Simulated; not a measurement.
The reference is HgS in the zinc blende structure (space group F-43m, No. 216).

```yaml
crystal:
  lattice:
    - [0.00000, 2.99579, 2.99579]
    - [2.99579, 0.00000, 2.99579]
    - [2.99579, 2.99579, 0.00000]
  atoms:
    - { symbol: Hg, position: [0.00000, 0.00000, 0.00000] }
    - { symbol: S, position: [0.25000, 0.25000, 0.25000] }
```

Cartesian axes are those of the cell as printed.

Computed with PBE (PAW, no spin-orbit coupling).

For the base:

| Item | Value |
|---|---|
| Pressure | 0.0 GPa |

Now apply this change: a pure shear with ε_xy = ε_yx = 0.0143, atoms relaxed at fixed cell.

### Question
Estimate the effect on the largest internal atomic displacement and pressure.

### Answer
The largest internal atomic displacement is 0.021 Å; the pressure (mean of the normal stresses, compression positive) stays 0.0 GPa.

The cells carry an imposed strain or load. No phonon test of stability was made. All final runs are without spin polarisation.
